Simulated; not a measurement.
Start from P (space group Cmce, No. 64; a = 3.3229 Å, b = 10.1860 Å, c = 4.1579 Å; layered, stacked along the Cartesian y axis; relaxed with 0.1 eV smearing). Axes: x, y, z lie along a, b, c of the conventional cell.

Method: plane-wave PAW DFT at the PBE-D3(BJ) level (unnamed code 420 eV), no spin-orbit coupling, earlier PAW set.

Strains are applied to the cell and any free atomic positions relax.

One change was made to it. Results:

The pressure (mean of the normal stresses, compression positive) goes from zero to 0.4 GPa; the energy hardly moves.

**Question.** What was done to the base?
A. isotropic strain −0.32 %
B. uniaxial strain ε_yy = −2.24 %
C. isotropic strain −1.65 %

**Answer.** A, isotropic strain −0.32 %. For comparison, the energy relative to the base in the other runs: isotropic strain −1.65 % gives +6.3 meV/atom; uniaxial strain ε_yy = −2.24 % gives +2.2 meV/atom.

No phonon test of stability was made.
